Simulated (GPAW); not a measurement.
**A short convergence ladder for CsO₂ (I4mm, 3 atoms in the cell)**

```
CsO2
1.0
   -2.18931     2.18931     3.63781
    2.18931    -2.18931     3.63781
    2.18931     2.18931    -3.63781
Cs O
1 2
Cartesian
  0.00000   0.00000   0.05000
  0.00000   0.00000   4.30964
  0.00000   0.00000   2.96598
```

Base method: PBEsol, GPAW PAW datasets PBEsol (made by gpaw-setup) (plane waves; GPAW).

Base settings: mode = pw; ecut = 950 eV; xc = PBEsol; kpts = 4 4 4; mesh shift (steps) = 0 0 0; occupations.name = fermi-dirac; occupations.width = 0.1 eV; nbands = -11; convergence.density = 1e-05 e/electron; symmetry.symmorphic = false. All runs are without spin polarisation, though each superoxide ion (O₂⁻) carries an unpaired electron; the volumes are those of this non-magnetic state, not of the magnetic ground state.

Core times come from one kind of shared machine, to one figure; runs under 30 s give none.

**The relaxed cell against the cutoff**

On CsO2 (I4/mmm, 3 atoms in the cell): atoms on their sites.

In this ladder: optimizer = LBFGS; fmax = 0.03 eV/Å.

The mesh stays at the base's, so the ladder's end is converged at best in this setting alone.

Only quantities that move along the ladder and can be compared are tabulated.

| ecut | relaxed volume (Å³/atom) | relaxation steps | core time / last (rough) |
|---|---|---|---|
| 475 eV | 15.881 | 9 | 0.3 |
| 570 eV | 19.286 | 7 | 0.3 |
| 665 eV | 21.455 | 4 | 0.3 |
| 810 eV | 22.372 | 7 | 0.4 |
| 950 eV | 22.442 | 7 | 0.6 |
| 1140 eV | 22.437 | 7 | 1 |
| 1425 eV | 22.448 | 7 | 1 |

Coarsest ecut that holds the relaxed volume within 0.112 Å³/atom of the last step, with all finer ones: 810 eV, at about 0.4 of the last step's time; the step before is off by 0.99 Å³/atom.

At the lowest cutoff the cell relaxes to a volume 29 % smaller than at the highest.

On the base run: the starting cell comes from a database of computed structures (which also holds hypothetical and non-ambient phases and stackings), without a prior relaxation at this level. Its lattice was rescaled by up to half a per cent. One atom was moved a little off its site on purpose. Without a gap this mesh is coarse (it stands for a supercell whose shortest vector is 18 Å).
